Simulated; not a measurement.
Start of a relaxation of (Zr,Nb)C alloy cell Nb3ZrC4 (rock salt start), prepared with a machine-learned potential:

```
CELL_PARAMETERS angstrom
     -0.00053     4.55949     4.55867
      4.55814     0.00000     4.55814
      4.55867     4.55949    -0.00053
ATOMIC_POSITIONS crystal
  Nb 0.00000 0.00000 0.00000
  Nb 0.00000 0.00000 0.50000
  Nb 0.00000 0.50000 0.00000
  Nb 0.00000 0.50000 0.50000
  Nb 0.50000 0.00000 0.00000
  Zr 0.50000 0.00000 0.50000
  Nb 0.50000 0.50000 0.00000
  Zr 0.50000 0.50000 0.50000
  C  0.24681 0.25319 0.24681
  C  0.24326 0.25000 0.75674
  C  0.24681 0.75319 0.24681
  C  0.24326 0.75000 0.75674
  C  0.75674 0.25000 0.24326
  C  0.75319 0.24681 0.75319
  C  0.75674 0.75000 0.24326
  C  0.75319 0.74681 0.75319
```

Method: PBE (plane waves to 420 eV, PAW). Scalar-relativistic, without spin–orbit coupling; the runs are not spin-polarised. Its k-point mesh 5×5×5, Fermi–Dirac width 0.05 eV.

Held fixed: nothing of the cell; free forces relaxed under 0.03 eV/Å.

Question: What does it relax into, and how much energy is released?

Answer: The energy falls by 0.039 eV, and the end has space group Cmmm, which the start had and the run cannot lower.

```
CELL_PARAMETERS angstrom
     -0.00352     4.52932     4.53977
      4.53625     0.00000     4.53625
      4.53977     4.52932    -0.00352
ATOMIC_POSITIONS crystal
  Nb 0.00000 0.00000 0.00000
  Nb 0.00000 0.00000 0.50000
  Nb 0.00000 0.50000 0.00000
  Nb 0.00000 0.50000 0.50000
  Nb 0.50000 0.00000 0.00000
  Zr 0.50000 0.00000 0.50000
  Nb 0.50000 0.50000 0.00000
  Zr 0.50000 0.50000 0.50000
  C  0.24631 0.25369 0.24631
  C  0.24254 0.25000 0.75746
  C  0.24631 0.75369 0.24631
  C  0.24254 0.75000 0.75746
  C  0.75746 0.25000 0.24254
  C  0.75369 0.24631 0.75369
  C  0.75746 0.75000 0.24254
  C  0.75369 0.74631 0.75369
```
